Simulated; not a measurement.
A periodic model of silicon, Ga on a Si site: The frame is taken from a snapshot of dynamics held at 700 K (mean kinetic temperature of the stretch 799 K), run with the CHGNet potential and a short-range wall. The name is that of the starting crystal, which the dynamics can distort; the cell is held at a set size, which can lie a per cent or two off the relaxed lattice, and any defect was built in by hand and is neutral. The stretch lasted under a few ps.

```xyz
64
Lattice="11.0859 0.0000 0.0000 0.0000 11.0859 0.0000 0.0000 0.0000 11.0859" Properties=species:S:1:pos:R:3 pbc="T T T"
Si     0.0941    10.9519     2.6898
Si     1.5376     4.0769     1.4917
Si    11.0620     2.7236     0.1285
Si     1.1797     1.2586     4.3069
Si     2.5983    10.8214    10.9551
Si     4.2418     4.2694     4.4895
Si     2.7307     2.7659     2.9520
Si     4.0601     1.4337     1.3865
Si    11.0314     0.1216     8.0748
Si     1.6552     4.0140     6.6885
Si     0.0468     2.8111     5.6760
Si     1.3936     1.2124     9.6717
Si     2.5953    10.7016     5.4455
Si     3.9886     4.2384     9.8624
Si     2.8121     2.7850     8.4495
Si     4.1937     1.6125     7.2514
Si    10.9875     5.6582     2.7474
Si     1.3658     9.7303     1.3921
Si    10.9264     8.4533    11.0249
Si     1.2772     6.8171     4.1046
Si     2.6460     5.5414     0.1129
Si     4.0777     9.4473     4.3212
Si     2.7724     8.2945     2.6252
Si     4.2394     6.9217     1.4086
Ga     0.0432     5.5327     7.9604
Si     1.3648     9.6260     7.0356
Si     0.0206     8.3725     5.5071
Si     1.0892     6.8813     9.7370
Si     2.8914     5.7727     5.5429
Si     4.2831     9.6439     9.5894
Si     2.6920     8.1588     8.4230
Si     4.2120     7.0854     7.1104
Si     5.5750    10.9624     2.8273
Si     6.8594     4.1168     1.3889
Si     5.2751     2.8954     0.1102
Si     7.0075     1.6018     3.9457
Si     8.3444     0.0843    11.0730
Si     9.7766     4.0157     3.9539
Si     8.4007     2.8625     2.6028
Si     9.7200     1.3482     1.4774
Si     5.5611     0.0790     8.2455
Si     6.8996     4.1020     7.0071
Si     5.6163     2.4312     5.5472
Si     6.9418     1.5773     9.7807
Si     8.3755    11.0698     5.4113
Si     9.9241     4.3652     9.9772
Si     8.2105     3.0270     8.5427
Si     9.4615     1.5428     7.1422
Si     5.7505     5.4526     2.9278
Si     6.8886     9.6093     1.3327
Si     5.5934     8.1940    11.0639
Si     6.9965     6.9441     4.1919
Si     8.4228     5.4964     0.0697
Si     9.6402     9.6499     4.0479
Si     8.2142     8.1196     2.7034
Si     9.7735     7.0658     1.3567
Si     5.5959     5.4347     8.5129
Si     6.9994     9.8873     6.8314
Si     5.8805     8.5298     5.3716
Si     6.9911     6.8068     9.4629
Si     8.3221     5.5345     5.5514
Si     9.6674     9.7465     9.6269
Si     8.2353     8.4108     8.1863
Si     9.6577     7.0682     6.7460
```

These are PBE, scalar-relativistic without spin-orbit coupling (plane waves to 420 eV, PAW) values and carry that method's errors. Sampling: a 2×2×2 Γ-centred mesh; Fermi-Dirac width 0.02 eV; collinear spin, started from a total moment of 1 μB (the moments died out).

Task: What static pressure (without the ions' kinetic part) does the frame have on this sampling and cutoff?

Result: -1.91 GPa

Task: Which atoms bear the largest forces, and how large is the r.m.s. force component?

Result: Si16 (3.66 eV/Å along [0.22, -0.67, -0.71]), Si60 (3.36 eV/Å along [0.40, 0.46, 0.79]), Si1 (3.06 eV/Å along [-0.64, 0.53, 0.56]), Si43 (2.98 eV/Å along [-0.26, 0.89, 0.36]), Si57 (2.96 eV/Å along [-0.72, -0.22, -0.66]), Si5 (2.87 eV/Å along [0.86, 0.51, -0.03]), Si38 (2.78 eV/Å along [0.09, 0.62, 0.78]), Si36 (2.75 eV/Å along [-0.01, -0.98, 0.21]). The r.m.s. component is 1.07 eV/Å.
